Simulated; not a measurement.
System: CrBr₃ (model structure, from the ReO3 type, Pm-3m, No. 221). Method: PBEsol (plane waves, PAW).

Numerical settings: plane-wave cutoff 520 eV, 12×12×12 k mesh, Fermi–Dirac smearing 0.05 eV, spin-polarised with parallel moments, scalar-relativistic PAW data made under PBE.

Cell (relaxed with PBEsol):

```
CrBr3
1.0
    4.97900     0.00000     0.00000
    0.00000     4.97900     0.00000
    0.00000     0.00000     4.97900
Cr Br
1 3
Direct
  0.00000   0.00000   0.00000
  0.50000   0.00000   0.00000
  0.00000   0.00000   0.50000
  0.00000   0.50000   0.00000
```
Starting moments (μB, in the order of the record's atoms Cr Br Br Br): 3.0 0.0 0.0 0.0.

Q: What does this level give for the magnetic moment (largest site, within a sphere)?

A: 
* **magnetic moment (largest site, within a sphere)**: 2.85 μB

Note: the magnetic order was assumed, not searched for or taken from measurement; the cell keeps the symmetry of its start, so it can be a saddle point; functionals without U or exact exchange can leave correlated insulators metallic, so the missing gap need not be real.

Moments are spin moments.

Cost on a shared machine: very roughly 50 core-seconds.

A model structure was made by putting elements into a prototype or built by hand; it is no filed structure, need not be a known phase, and can be a saddle point held by its symmetry.
